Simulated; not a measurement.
Starting geometry of a relaxation of a model of amorphous Hf39O80 on germanium (001), as an ab initio quench left it, thermal displacements included (the thermostat lags, so the frame can be far hotter than the set 300 K). It is a model cell: composition and starting density were chosen by hand.

```
Hf39Ge56O80
1.0
   11.52000     0.00000     0.00000
    0.00000    11.52000     0.00000
    0.00000     0.00000    23.20657
Ge Hf O
56 39 80
Direct
  0.09493   0.32850   0.01522
  0.45675   0.18462   0.00806
  0.10907   0.87031   0.99838
  0.38141   0.66271   0.03690
  0.61272   0.36305   0.99827
  0.84430   0.12433   0.00113
  0.68367   0.92841   0.01646
  0.93117   0.62724   0.00805
  0.99519   0.00425   0.06500
  0.26143   0.22342   0.06712
  0.01487   0.48675   0.07439
  0.23488   0.77230   0.08247
  0.51284   0.01007   0.06927
  0.73587   0.25742   0.07704
  0.51115   0.50939   0.06993
  0.76067   0.74274   0.06321
  0.12500   0.12500   0.13703
  0.37500   0.37500   0.13703
  0.12500   0.62500   0.13703
  0.37500   0.87500   0.13703
  0.62500   0.12500   0.13703
  0.87500   0.37500   0.13703
  0.62500   0.62500   0.13703
  0.87500   0.87500   0.13703
  0.00000   0.25000   0.19908
  0.25000   0.00000   0.19908
  0.00000   0.75000   0.19908
  0.25000   0.50000   0.19908
  0.50000   0.25000   0.19908
  0.75000   0.00000   0.19908
  0.50000   0.75000   0.19908
  0.75000   0.50000   0.19908
  0.12500   0.37500   0.26113
  0.37500   0.12500   0.26113
  0.12500   0.87500   0.26113
  0.37500   0.62500   0.26113
  0.62500   0.37500   0.26113
  0.87500   0.12500   0.26113
  0.62500   0.87500   0.26113
  0.87500   0.62500   0.26113
  0.01603   0.99862   0.32354
  0.23945   0.23481   0.31044
  0.98985   0.50599   0.32579
  0.26872   0.78738   0.32760
  0.50237   0.01329   0.33081
  0.76068   0.25974   0.32136
  0.48292   0.47446   0.32298
  0.72974   0.73286   0.32113
  0.14059   0.11267   0.39991
  0.34781   0.34456   0.39012
  0.12309   0.65016   0.38276
  0.41728   0.88276   0.39862
  0.64935   0.14159   0.38575
  0.86409   0.40176   0.39228
  0.59780   0.60371   0.39273
  0.87922   0.85252   0.37426
  0.89701   0.20671   0.80901
  0.43349   0.68569   0.75807
  0.64301   0.40801   0.76842
  0.70689   0.99736   0.89879
  0.45237   0.09699   0.90524
  0.49047   0.29579   0.50405
  0.97666   0.43801   0.68899
  0.86853   0.89855   0.78575
  0.19769   0.24459   0.60311
  0.17029   0.19690   0.73474
  0.38919   0.81325   0.88615
  0.56543   0.05483   0.57835
  0.71585   0.68854   0.83086
  0.19207   0.84294   0.73893
  0.18430   0.02183   0.85048
  0.32661   0.41250   0.99922
  0.90006   0.49479   0.86584
  0.94043   0.26532   0.49434
  0.52247   0.56171   0.90355
  0.63849   0.95044   0.70111
  0.24573   0.51458   0.49872
  0.49454   0.57260   0.56890
  0.94796   0.72305   0.65196
  0.68034   0.79377   0.55427
  0.37320   0.37112   0.83267
  0.31345   0.06865   0.50063
  0.06229   0.73857   0.87423
  0.34500   0.83360   0.59683
  0.82748   0.96871   0.47330
  0.24026   0.51520   0.63859
  0.98755   0.72964   0.49232
  0.46248   0.29218   0.67126
  0.71342   0.31417   0.60627
  0.11391   0.27004   0.90186
  0.16599   0.52450   0.80712
  0.74495   0.49213   0.49447
  0.93226   0.14368   0.64094
  0.69972   0.66470   0.69014
  0.09139   0.94197   0.56845
  0.63153   0.90605   0.62018
  0.55218   0.09013   0.67898
  0.54469   0.23242   0.58907
  0.13961   0.36691   0.66662
  0.88902   0.69993   0.84489
  0.67735   0.62371   0.90561
  0.01658   0.22820   0.57852
  0.25601   0.88273   0.52637
  0.84928   0.05032   0.84031
  0.72349   0.86403   0.84765
  0.00849   0.91280   0.49674
  0.25311   0.33886   0.76156
  0.31890   0.24430   0.52849
  0.13173   0.62269   0.46534
  0.65405   0.62156   0.53065
  0.52742   0.93926   0.91271
  0.22607   0.42964   0.42712
  0.00079   0.81838   0.71907
  0.48229   0.34818   0.75021
  0.21143   0.01714   0.76451
  0.86397   0.34006   0.64619
  0.85170   0.12813   0.49524
  0.19686   0.39186   0.86632
  0.34723   0.98481   0.86659
  0.00907   0.74040   0.96489
  0.84707   0.57839   0.68650
  0.34516   0.53931   0.80612
  0.72495   0.00130   0.40178
  0.60989   0.12038   0.87843
  0.60872   0.25825   0.44765
  0.92974   0.32164   0.86932
  0.77168   0.78569   0.74069
  0.03687   0.76033   0.57751
  0.01513   0.46479   0.77128
  0.21001   0.83968   0.65417
  0.06117   0.56279   0.87696
  0.18728   0.07726   0.55715
  0.18543   0.41422   0.55893
  0.41612   0.98075   0.60256
  0.55249   0.44753   0.84559
  0.61548   0.59085   0.76019
  0.49926   0.69981   0.84587
  0.39514   0.44122   0.91925
  0.38556   0.42422   0.62371
  0.76951   0.14440   0.60128
  0.73203   0.50020   0.40860
  0.77911   0.51698   0.80921
  0.74537   0.27850   0.78813
  0.13860   0.69222   0.78550
  0.44190   0.69194   0.95412
  0.83127   0.36895   0.53872
  0.04253   0.90351   0.83039
  0.87821   0.53428   0.94733
  0.25944   0.55558   0.01884
  0.17979   0.11466   0.92181
  0.23130   0.77323   0.89106
  0.53239   0.80732   0.72569
  0.81461   0.79323   0.49061
  0.81663   0.00098   0.72258
  0.06013   0.58622   0.65765
  0.99652   0.74448   0.39962
  0.89260   0.58639   0.50559
  0.11310   0.12210   0.65909
  0.08221   0.16456   0.82318
  0.97502   0.22805   0.72906
  0.60107   0.41917   0.55294
  0.57098   0.63700   0.63983
  0.31174   0.62256   0.69008
  0.78749   0.74027   0.61521
  0.94717   0.98497   0.61551
  0.41433   0.46667   0.50260
  0.38112   0.20412   0.84912
  0.30833   0.62213   0.57342
  0.34668   0.81458   0.78666
  0.48401   0.75548   0.55974
  0.48132   0.08506   0.49704
  0.03562   0.21887   0.42474
  0.31196   0.21352   0.67039
  0.63561   0.37269   0.67758
  0.68469   0.96377   0.52340
```

Calculation: PBE, scalar-relativistic without spin-orbit coupling (plane waves to 420 eV, PAW). Sampling: the zone centre alone; Fermi-Dirac width 0.05 eV; no spin polarisation. The cell may change along c alone.

Bonds are counted up to Ge-Ge 2.81 Å, Ge-Hf 2.99 Å, Ge-O 2.23 Å, Hf-Hf 3.34 Å, Hf-O 2.74 Å, O-O 1.58 Å. Two cations that share two anions don't count as bonded, nor two that share one unless they lie closer than Ge-Ge 2.57 Å, Ge-Hf 2.91 Å, Hf-Hf 3.25 Å.

Question: What does the relaxation do?

Answer: The energy falls by 85 meV/atom in 40 steps, and the largest force component goes from 3.00 to 0.017 eV/Å. The calculation finished and met its thresholds. The volume changes by -0.2 %, to 3072.1 Å³ (the energy change holds a step of up to some meV/atom where a fresh plane-wave basis is taken at the new cell). Stress components of up to 0.3 GPa stay. Mean coordination at one set of cut-offs (metal atoms count anions alone where O, N, F or Cl are present; crystal and film together): Ge 3.86 to 3.91, Hf 5.56 to 5.51, O 2.89 to 2.86. A later run seeded with moments lost them.

Question: How do the atoms move (Å, apart from the cell's own change and a common shift)?

Answer: 
| atom | dx | dy | dz |
|---|---|---|---|
| O162 | 1.29 | -1.48 | -0.52 |
| O170 | 0.88 | -0.62 | 1.25 |
| Ge52 | -1.10 | 1.01 | 0.06 |
| Ge55 | 0.60 | 0.10 | -0.72 |
| O119 | -0.55 | -0.27 | 0.62 |
| Hf82 | 0.41 | -0.44 | 0.61 |
| Hf71 | -0.55 | -0.14 | 0.64 |
| O160 | -0.34 | -0.74 | 0.19 |
| O154 | -0.50 | -0.24 | 0.56 |
| O112 | 0.42 | 0.57 | -0.31 |
| Hf66 | -0.44 | -0.40 | 0.36 |
| O173 | 0.23 | -0.14 | -0.62 |
| O107 | -0.16 | -0.61 | 0.10 |
| O161 | 0.26 | -0.17 | -0.54 |
| O172 | 0.52 | -0.18 | 0.26 |
| O150 | -0.45 | 0.24 | 0.33 |
| O103 | 0.02 | -0.21 | 0.57 |
| Hf84 | 0.08 | -0.38 | 0.46 |
| O101 | 0.13 | -0.53 | -0.23 |
| O134 | 0.35 | -0.40 | -0.26 |
| Ge48 | 0.26 | 0.45 | -0.25 |
| Hf69 | -0.34 | -0.30 | -0.35 |
| O122 | -0.31 | -0.20 | -0.44 |
| O136 | -0.30 | -0.11 | -0.46 |
| Hf73 | -0.45 | 0.14 | 0.30 |
| Ge49 | 0.14 | 0.10 | -0.53 |
| O115 | -0.34 | -0.17 | 0.40 |
| O143 | -0.29 | -0.39 | 0.24 |
| O124 | -0.08 | -0.03 | 0.53 |
| O163 | 0.31 | 0.35 | -0.25 |
| Ge10 | -0.11 | 0.38 | 0.34 |
| Hf57 | -0.34 | -0.35 | 0.18 |
| Hf68 | 0.46 | 0.08 | 0.22 |
| O111 | -0.20 | -0.30 | -0.37 |
| Hf78 | 0.35 | -0.37 | 0.01 |
| O171 | 0.30 | 0.16 | 0.38 |
| Hf90 | -0.47 | 0.13 | 0.11 |
| O139 | 0.45 | 0.17 | 0.16 |
| Ge12 | 0.05 | 0.35 | -0.36 |
| O127 | -0.14 | -0.47 | 0.03 |
| O96 | 0.41 | 0.07 | 0.27 |
| O104 | -0.16 | -0.33 | 0.32 |
| O129 | 0.11 | -0.39 | -0.27 |
| O130 | 0.18 | 0.13 | 0.43 |
| Hf94 | 0.01 | -0.28 | -0.39 |
| O151 | -0.18 | -0.37 | 0.24 |
| O174 | 0.17 | -0.41 | 0.19 |
| O155 | 0.43 | 0.17 | -0.04 |
| O114 | -0.11 | -0.44 | 0.08 |
| Hf70 | -0.29 | -0.09 | 0.35 |
| Hf64 | -0.10 | -0.40 | 0.19 |
| O159 | -0.32 | -0.08 | 0.30 |
| Ge42 | 0.09 | 0.42 | 0.12 |
| Hf60 | -0.30 | -0.33 | 0.00 |
| O110 | -0.14 | 0.15 | -0.40 |
| O169 | -0.26 | -0.30 | 0.20 |
| O158 | -0.01 | 0.42 | 0.13 |
| Ge2 | -0.35 | 0.06 | 0.25 |
| O147 | -0.19 | -0.28 | 0.27 |
| O105 | -0.20 | -0.35 | -0.14 |
| O168 | 0.36 | 0.17 | -0.14 |
| Ge20 | 0.10 | 0.36 | -0.18 |
| Ge28 | 0.02 | 0.40 | 0.11 |
| Ge8 | -0.29 | 0.21 | 0.20 |
| O99 | 0.24 | 0.20 | -0.27 |
| Ge36 | 0.08 | 0.37 | 0.15 |
| O109 | 0.12 | 0.37 | -0.10 |
| Ge21 | 0.18 | 0.36 | 0.00 |
| Ge19 | 0.19 | 0.34 | -0.07 |
| Ge39 | -0.17 | 0.36 | 0.03 |
| Hf77 | 0.25 | 0.27 | -0.13 |
| Hf63 | 0.26 | 0.14 | -0.26 |
| Ge16 | -0.04 | 0.35 | 0.15 |
| O121 | 0.34 | 0.03 | -0.16 |
| O125 | -0.14 | -0.15 | -0.32 |
| Ge45 | -0.28 | 0.24 | -0.08 |
| Ge5 | -0.33 | 0.08 | 0.16 |
| O148 | -0.13 | 0.08 | 0.34 |
| Ge14 | 0.15 | 0.18 | -0.29 |
| Hf88 | 0.18 | -0.32 | -0.03 |
| Hf81 | -0.10 | -0.29 | -0.21 |
| O131 | -0.26 | -0.26 | 0.03 |
| Ge18 | -0.07 | 0.35 | 0.07 |
| O149 | -0.09 | 0.01 | -0.35 |
| O144 | -0.23 | -0.15 | 0.23 |
| Ge34 | 0.00 | 0.33 | -0.14 |
| Ge4 | -0.12 | -0.05 | -0.33 |
| Ge11 | 0.12 | 0.33 | 0.04 |
| O133 | 0.22 | 0.24 | -0.15 |
| Ge22 | 0.00 | 0.27 | -0.23 |
| O142 | -0.16 | -0.24 | -0.20 |
| Ge3 | -0.24 | 0.24 | -0.08 |
| Hf75 | 0.01 | -0.33 | 0.11 |
| Ge50 | 0.24 | 0.25 | 0.00 |
| Hf83 | -0.14 | -0.23 | 0.22 |
| O135 | -0.22 | -0.21 | -0.16 |
| O137 | 0.06 | -0.31 | -0.12 |
| Ge56 | 0.16 | 0.28 | -0.09 |
| Ge25 | -0.01 | 0.23 | -0.23 |
| Hf91 | -0.25 | -0.21 | 0.00 |
| Ge29 | 0.05 | 0.30 | -0.10 |
| O123 | -0.13 | 0.28 | 0.05 |
| Hf59 | -0.04 | -0.31 | 0.04 |
| Ge53 | -0.18 | 0.07 | -0.24 |
| Ge31 | -0.02 | 0.30 | -0.08 |
| Ge47 | 0.05 | 0.30 | 0.01 |
| Ge37 | 0.09 | 0.28 | -0.09 |
| Hf86 | 0.26 | 0.05 | -0.16 |
| O138 | -0.22 | -0.14 | -0.16 |
| Hf61 | -0.19 | -0.18 | 0.15 |
| Ge23 | 0.04 | 0.29 | -0.06 |
| O108 | 0.11 | -0.25 | -0.12 |
| Hf76 | -0.20 | -0.06 | 0.21 |
| Ge13 | 0.15 | 0.24 | 0.09 |
| Ge41 | -0.06 | 0.21 | -0.20 |
| Hf67 | -0.15 | -0.23 | -0.11 |
| Hf65 | 0.07 | 0.02 | -0.28 |
| Ge7 | 0.13 | 0.26 | -0.02 |
| O116 | 0.26 | -0.10 | 0.09 |
| Ge38 | 0.12 | 0.22 | -0.12 |
| Ge32 | 0.07 | 0.23 | -0.15 |
| Ge35 | 0.18 | 0.19 | -0.07 |
| O141 | 0.21 | 0.13 | -0.12 |
| O167 | -0.07 | -0.18 | 0.19 |
| Ge33 | -0.04 | 0.22 | -0.14 |
| Hf58 | -0.09 | -0.24 | -0.08 |
| Ge54 | 0.16 | -0.11 | -0.18 |
| Ge27 | 0.13 | 0.23 | -0.04 |
| O118 | -0.10 | -0.23 | -0.07 |
| O126 | -0.24 | 0.02 | 0.10 |
| Ge26 | 0.11 | 0.22 | -0.07 |
| O165 | 0.22 | -0.01 | 0.13 |
| Hf92 | 0.19 | 0.14 | -0.08 |
| Hf74 | 0.21 | -0.08 | -0.10 |
| O152 | -0.23 | 0.06 | -0.03 |
| Ge40 | 0.11 | 0.16 | -0.14 |
| Ge30 | 0.01 | 0.24 | 0.02 |
| Hf79 | 0.23 | 0.03 | 0.03 |
| O120 | -0.16 | 0.12 | 0.12 |
| O145 | -0.06 | -0.16 | -0.16 |
| Hf89 | 0.14 | 0.17 | -0.06 |
| O98 | 0.20 | 0.12 | 0.00 |
| Ge9 | -0.16 | 0.12 | 0.11 |
| O100 | -0.16 | -0.16 | 0.00 |
| O102 | 0.08 | 0.00 | -0.21 |
| Ge1 | -0.07 | 0.14 | 0.16 |
| Hf85 | -0.18 | 0.05 | -0.12 |
| O164 | 0.20 | 0.00 | 0.03 |
| Hf72 | -0.07 | -0.06 | -0.18 |
| Hf62 | 0.03 | -0.14 | -0.13 |
| Ge43 | 0.13 | 0.09 | -0.10 |
| Ge15 | -0.10 | 0.11 | 0.12 |
| O113 | -0.10 | 0.07 | 0.15 |
| Ge46 | 0.02 | 0.14 | -0.12 |
| O106 | -0.10 | 0.13 | -0.09 |
| O140 | -0.05 | 0.06 | 0.16 |
| O157 | 0.17 | -0.02 | 0.01 |
| O166 | 0.17 | 0.03 | -0.01 |
| Ge44 | -0.05 | 0.10 | 0.13 |
| O117 | 0.06 | 0.04 | -0.15 |
| O146 | 0.08 | -0.02 | -0.14 |
| Ge24 | 0.02 | 0.16 | 0.05 |
| O175 | -0.10 | -0.12 | 0.05 |
| Ge51 | -0.01 | 0.10 | -0.10 |
| Hf80 | 0.10 | -0.04 | 0.08 |
| Hf93 | 0.06 | 0.08 | 0.07 |
| Hf87 | -0.07 | 0.05 | -0.08 |
| O153 | -0.01 | 0.02 | 0.11 |
| Hf95 | -0.06 | -0.07 | -0.07 |
| O156 | -0.07 | 0.07 | -0.04 |
| O132 | 0.06 | -0.03 | 0.07 |
| Ge17 | -0.06 | 0.00 | -0.07 |
| Ge6 | 0.07 | -0.01 | 0.03 |
| O128 | 0.02 | 0.01 | -0.07 |
| O97 | -0.02 | 0.03 | 0.01 |
